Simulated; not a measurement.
# OH on the (100) surface of silicon (2x1 monohydride; a constructed slab, bottom: dihydride, held), one in a cell of 60 Å², started at the site 'bridge H-H (span 3.5 Å)'

All values below come from PBE (plane waves to 420 eV, PAW).

Slab: 46 atoms, 11.8 Å thick at the start with caps and adatoms under the adsorbate (thin: gaps and levels are the slab's own); k 3x3x1, smearing 0.01 eV, dipole-corrected; 24 atoms held, the rest relaxed; held to the start's symmetry, so lower structures may exist; spin-polarised, ending with about 1.0 μB a cell; orders that need a larger cell were not tried, no spin-orbit, no U, no dispersion correction. At the end it is bonded to Si. In PBE it is, or lies within 0.03 eV of, the lowest of the starts that converged.

```json
{
 "energy of the end state, in which the adsorbate broke or entered a bond of the host, against H2O(g) − ½ H2(g)": "0.73 eV",
 "change of the step from the bottom to the top vacuum level, against the clean slab": "-0.47 eV",
 "energy released by relaxation": "2.29 eV",
 "height of the binding atom over the mean of the host atoms within 0.3 Å of the top one": "0.102 Å",
 "magnetic moment of the cell": "1.00 μB",
 "largest move of a host atom": "1.87 Å",
 "caution": "the host itself rearranges in this cell, so the energy holds part of a reconstruction",
 "note": "in the relaxation the adsorbate left its starting site by 1.1 Å",
 "cost": "roughly 50 core-minutes"
}
```

A negative adsorption energy means that the adsorbate is more stable on the surface than in its reference.
